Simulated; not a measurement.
Molecules adsorbed on alpha-Al2O3(0001), fully hydroxylated

The slab is alpha-Al2O3(0001), fully hydroxylated, (sqrt3 x sqrt3)R30 cell, 3 oxygen layers, lowest OH layer fixed; cell 8.3 x 8.3 Å at 120°; about 4 Å thick over the host's atoms, 18 atoms held. Method: PBE-D3(BJ) (plane waves to 420 eV, PAW). Energies are static, against the free molecule and the relaxed surface, one molecule a surface cell, each from one prepared geometry; negative means bound. Cells are small and meshes coarse, so shifts of a tenth of an eV are possible. Spin was allowed only where an open shell was expected (on metallic slabs mostly not); no spin-orbit coupling or Hubbard U.

```
molecule  D3 part (eV)  adsorption energy (eV)
--------  ------------  ----------------------
TMI              -0.77                   -1.05
ZrCl4            -0.85                   -1.21
InCl3            -0.86                   -1.89
BH3              -0.28                   -1.02
NH3              -0.19                   -0.47
GeH4             -0.28                   -0.30
HCl              -0.23                       ?
```

Question: Fit the adsorption energy against its dispersion part for the complete rows, predict the missing entry, and say how much of the variance in adsorption energy between the fitted molecules the line accounts for.

Answer: Means: D3 part -0.538, adsorption energy -0.990 eV; sum of products of deviations 0.7236, sum of squared deviations of the D3 part 0.5091; slope 1.42, intercept -0.22 eV, scatter 0.31 eV (root mean square). Prediction: 1.42 x (-0.23) + (-0.22) = -0.55 eV; computed: -0.45 eV, a miss of 0.10 eV. The line accounts for 64 % of the variance of the fitted rows. This is not dispersion's share of the binding, which is each row's D3 part over its adsorption energy; and since the D3 part is contained in the adsorption energy, the two are not independent.

Here TMI is trimethylindium; InCl3 is the monomer; BH3 is the monomer.
